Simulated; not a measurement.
This concerns the energy change from cell B to cell A (net 3 H added and 1 Si added, other atoms rearranged, in a slab cell with eight atoms a plane). Reaction: cell B + SiH4 (gas) → cell A + 1/2 H2 (gas). A negative value means that the right-hand side lies lower.

Cell A: a slab of ZnO (wurtzite, P6₃mc) cut along (1 0 -1 0), 72 atoms, rectangular cell of 6.56 × 10.59 Å (69.4 Å²), symmetry P1 within 0.02 Å, 13.1 Å thick under 15 Å of vacuum, in-plane vectors held at the crystal's; planes from bottom to top: Zn8O8 | Zn4O4 × 4 | Zn8O8 | SiH | SiH4 | H, its two faces unlike (dipole correction applied); added, foreign or displaced atoms, above the top plane and within the planes: ZnSiH3 bound through Si to 1 O at 1.63 Å; SiH3 bound through Si to 1 Zn at 2.37 Å; spin state with PBE: run without spin, k-point mesh 4×2×1.
```xyz
72
Lattice="6.5588 0.0000 0.0000 0.0000 10.5865 0.0000 0.0000 0.0000 28.3249" Properties=species:S:1:pos:R:3 pbc="T T T"
Zn     1.6595     0.0193     8.8186
Zn     3.3009     2.4708     8.2979
O      1.6621     3.3163     8.8980
O      3.3008     0.6310     8.0005
Zn     0.0200     0.0437    11.7443
Zn     1.6639     2.6605    10.8499
O      0.0212     3.3303    11.7244
O      1.6581     0.6682    10.8119
Zn     4.9078     0.0122    14.5949
Zn     0.0217     2.6548    13.6062
O      4.9490     3.3388    14.5055
O      0.0176     0.6452    13.6755
Zn     3.2810     0.9930    17.4397
Zn     5.0948     2.8108    16.4223
O      3.2968     3.0687    17.3036
O      4.9562     0.7480    16.4911
Zn     1.6625     5.3184     8.8119
Zn     3.3020     7.7727     8.3691
O      1.6614     8.6117     8.9804
O      3.3013     5.9469     8.0045
Zn     0.0229     5.3458    11.7420
Zn     1.6626     7.9494    10.9331
O      0.0240     8.6207    11.8336
O      1.6627     5.9654    10.8108
Zn     4.9640     5.3436    14.5874
Zn     0.0283     8.0040    13.7481
O      4.9311     8.5995    14.7056
O      0.0228     6.0024    13.6523
Zn     3.3025     5.0105    17.1259
Zn     5.0160     7.8553    16.6081
O      3.3299     8.4475    17.6192
O      4.9180     5.8824    16.5258
Zn     4.9420     0.0189     8.8188
Zn     0.0210     2.4736     8.3003
O      4.9392     3.3166     8.8987
O      0.0213     0.6343     7.9977
Zn     3.3005     0.0429    11.7325
Zn     4.9368     2.6612    10.8507
O      3.3001     3.3277    11.7338
O      4.9421     0.6687    10.8111
Zn     1.6866     0.0048    14.5877
Zn     3.2984     2.6864    13.6367
O      1.6507     3.3527    14.5019
O      3.2981     0.6737    13.6529
Zn     0.0136    -0.1232    17.0841
Zn     1.5008     2.8150    16.4107
O      0.0226     3.4024    17.4071
O      1.6157     0.7561    16.4668
Zn     4.9388     5.3187     8.8152
Zn     0.0223     7.7705     8.3690
O      4.9421     8.6112     8.9823
O      0.0206     5.9443     8.0080
Zn     3.2976     5.3414    11.7537
Zn     4.9426     7.9487    10.9353
O      3.3021     8.6191    11.8320
O      4.9375     5.9643    10.8156
Zn     1.6305     5.3564    14.6130
Zn     3.3054     7.9616    13.7373
O      1.6831     8.5915    14.7177
O      3.2930     5.9664    13.6705
Zn     0.0133     5.2898    17.8194
Zn     1.6254     7.8719    16.6377
O      0.0319     8.6318    17.4408
O      1.6629     5.8854    16.5770
Si     3.4215    -1.4259    19.0793
H      4.7851     9.1870    19.6649
H      3.1280     0.1351    18.9496
H      2.3489     8.7692    20.0311
Si    -0.3652     6.1314    19.9971
H      0.4584     7.2965    20.4606
H      4.7604     6.5924    20.1354
H     -0.2118     5.0703    21.0502
```

Cell B: a slab of ZnO (wurtzite, P6₃mc) cut along (1 0 -1 0), 68 atoms, rectangular cell of 6.56 × 10.59 Å (69.4 Å²), symmetry P1 within 0.02 Å, 12.0 Å thick under 16 Å of vacuum, in-plane vectors held at the crystal's; planes from bottom to top: Zn4O4 × 8 | SiH3, its two faces unlike (dipole correction applied); added, foreign or displaced atoms, above the top plane: SiH3 bound through Si to 1 O at 1.69 Å; spin state with PBE: no moments, k-point mesh 4×2×1.
```
CELL_PARAMETERS angstrom
      6.55878     0.00000     0.00000
      0.00000    10.58649     0.00000
      0.00000     0.00000    28.32485
ATOMIC_POSITIONS crystal
  Zn 0.25092 0.01791 0.31054
  Zn 0.50074 0.25003 0.29410
  O  0.25080 0.32929 0.31611
  O  0.50075 0.07695 0.28206
  Zn 0.00072 0.01964 0.41325
  Zn 0.25077 0.26705 0.38478
  O  0.00070 0.32966 0.41693
  O  0.25108 0.07905 0.38149
  Zn 0.75181 0.01647 0.51285
  Zn 0.00049 0.26839 0.48387
  O  0.75103 0.32665 0.51775
  O  0.00058 0.07820 0.48183
  Zn 0.50070 0.01134 0.60418
  Zn 0.75325 0.26550 0.58711
  O  0.50049 0.31885 0.61675
  O  0.75530 0.07413 0.58341
  Zn 0.25068 0.51777 0.31092
  Zn 0.50075 0.75008 0.29425
  O  0.25076 0.82939 0.31628
  O  0.50070 0.57689 0.28256
  Zn 0.00057 0.51936 0.41399
  Zn 0.25088 0.76693 0.38482
  O  0.00066 0.82954 0.41734
  O  0.25057 0.57909 0.38197
  Zn 0.75012 0.51402 0.51348
  Zn 0.00041 0.76817 0.48369
  O  0.74883 0.82729 0.51893
  O  0.00019 0.57901 0.48290
  Zn 0.49934 0.49210 0.60514
  Zn 0.76635 0.76228 0.58470
  O  0.50054 0.82728 0.62318
  O  0.74755 0.57690 0.58433
  Zn 0.75068 0.01792 0.31049
  Zn 0.00080 0.25005 0.29413
  O  0.75074 0.32929 0.31607
  O  0.00085 0.07694 0.28216
  Zn 0.50091 0.01965 0.41358
  Zn 0.75074 0.26706 0.38473
  O  0.50082 0.32926 0.41701
  O  0.75055 0.07907 0.38143
  Zn 0.24994 0.01680 0.51266
  Zn 0.50095 0.26838 0.48407
  O  0.25041 0.32638 0.51760
  O  0.50116 0.07820 0.48231
  Zn 0.00126 0.99586 0.60685
  Zn 0.24798 0.26546 0.58697
  O  0.00078 0.32355 0.61732
  O  0.24670 0.07423 0.58318
  Zn 0.75084 0.51776 0.31085
  Zn 0.00086 0.75007 0.29421
  O  0.75084 0.82940 0.31621
  O  0.00082 0.57689 0.28249
  Zn 0.50083 0.51891 0.41375
  Zn 0.75076 0.76691 0.38472
  O  0.50098 0.82955 0.41724
  O  0.75084 0.57908 0.38189
  Zn 0.25083 0.51371 0.51312
  Zn 0.50138 0.76688 0.48355
  O  0.25299 0.82760 0.51839
  O  0.50082 0.57801 0.48252
  Zn 0.00038 0.49637 0.60492
  Zn 0.23602 0.76196 0.58381
  O  0.00263 0.82143 0.61969
  O  0.25233 0.57663 0.58357
  Si 0.49006 0.79074 0.68125
  H  0.69925 0.79342 0.70169
  H  0.35779 0.88405 0.70620
  H  0.40445 0.66050 0.68647
```

Reference: an isolated H2 molecule (singlet) in a box of 11 × 11 × 13 Å.

Reference: an isolated SiH4 molecule (singlet) in a box of 13 × 13 × 14 Å.

All numbers come from an electronic-structure code, plane waves with PAW, the program's default PAW set, cutoff 420 eV, 500 eV for r2SCAN. The structures are at rest with PBE, within the held lattices; other levels are single points on them. Neutral cells; Fermi-Dirac smearing of at most 0.05 eV in the solids, energies taken to zero width. The lattices are those relaxed with PBE, so at other levels the solids can be strained, which adds to the spread. Larger cells are relaxed from a start prepared with the learned potential CHGNet, on a coarser mesh till forces fall under 0.03 eV/Å, which some starts already meet. A dispersion term (D3(BJ), or D4 for r2SCAN) was computed beside these levels and is taken off wherever the name lacks it. The PAW files were made for PBE and serve at the other functionals too. Space groups of crystals are read within 0.01 Å. Nuclei at rest; no vibrational terms. Cells are local rest points, mostly with their start's symmetry. No correction for cell size.

Levels: PBE, PBE+D3(BJ), RPBE, r2SCAN, r2SCAN+D4.

Task: At which levels does the right-hand side lie lower?

Result: downhill: PBE (-0.11), PBE+D3(BJ) (-0.39), r2SCAN (-0.42), r2SCAN+D4 (-0.56); too close to call: RPBE (0.01) (values in eV; within 0.05 eV of zero counts as too close to call). The levels shown span 0.57 eV, from r2SCAN+D4 (-0.56) to RPBE (0.01).
